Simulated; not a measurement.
Start from Mg₂Si (space group Fm-3m, No. 225; a = 6.365 Å). Axes: x, y, z lie along the cube axes.

Structures relaxed with Kohn–Sham DFT with the PBE functional, run with PAW and 420 eV plane waves, no spin-orbit coupling.

Base:

Simulated powder pattern, Mo Kα, λ = 0.71073 Å (kinematic, ideal powder, no thermal factors, no anomalous dispersion; the 8 strongest lines at most, above 2 %, up to 2θ = 40°):

| 2θ (°) | I/Imax (%) | hkl |
|---|---|---|
| 11.10 | 33 | (111) |
| 12.82 | 9.9 | (200) |
| 18.17 | 100 | (220) |
| 21.34 | 16 | (311) |
| 25.81 | 18 | (400) |
| 28.17 | 7.1 | (331) |
| 31.75 | 37 | (422) |
| 36.82 | 11 | (440) |

Modification: biaxial strain +3.15 %, plane normal [001], relaxed out of plane (Cartesian); in-plane vectors clamped, the third vector and the atoms free.

### Question
How do the reflections move or split?

### Answer

Simulated powder pattern, Mo Kα, λ = 0.71073 Å (kinematic, ideal powder, no thermal factors, no anomalous dispersion; the 8 strongest lines at most, above 2 %, up to 2θ = 40°):

```json
[
 {"2θ (°)": "10.92", "I/Imax (%)": "50", "hkl": "(111)"},
 {"2θ (°)": "17.61", "I/Imax (%)": "53", "hkl": "(220)"},
 {"2θ (°)": "18.01", "I/Imax (%)": "100", "hkl": "(202)"},
 {"2θ (°)": "20.77", "I/Imax (%)": "17", "hkl": "(311)"},
 {"2θ (°)": "25.01", "I/Imax (%)": "19", "hkl": "(400)"},
 {"2θ (°)": "30.99", "I/Imax (%)": "39", "hkl": "(422)"},
 {"2θ (°)": "31.69", "I/Imax (%)": "18", "hkl": "(224)"},
 {"2θ (°)": "36.49", "I/Imax (%)": "11", "hkl": "(404)"}
]
```

The indices refer to the base's conventional cell; one index is shown for lines that coincide. The space group is now I4/mmm (No. 139).

Stability against distortions was not tested. All final runs are without spin polarisation.
